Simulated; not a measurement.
# LuAlO3 (R-3c, No. 167, 10 atoms in the cell; start mp-754435): band gap by level of theory

No measured value is used here.

```csv
level (code),value (eV)
LDA,5.07
PBEsol+SOC,5.08 (direct)
dielectric-dependent PBEsol hybrid,7.44
HSE06+SOC,6.96 (direct)
PBE0,7.71
```

Computed values are for a static lattice. Spin–orbit coupling is included only where a level's name says +SOC; with heavier elements it mostly lowers gaps and can invert bands.  The dielectric-dependent PBEsol hybrid took an exact-exchange fraction of 0.234 (1/ε∞ as computed). PBEsol+SOC: the gap is read on the k mesh or supercell of the run alone and can be too large. Values are at the PBEsol cell. Cutoffs and k meshes differ between the levels. The program's density-functional and Hartree–Fock values are scalar-relativistic unless marked +SOC, with PAW data made under PBE.

A start named mp-… is a Materials Project structure, which need not be a measured phase.

The program is a code for electronic structure.
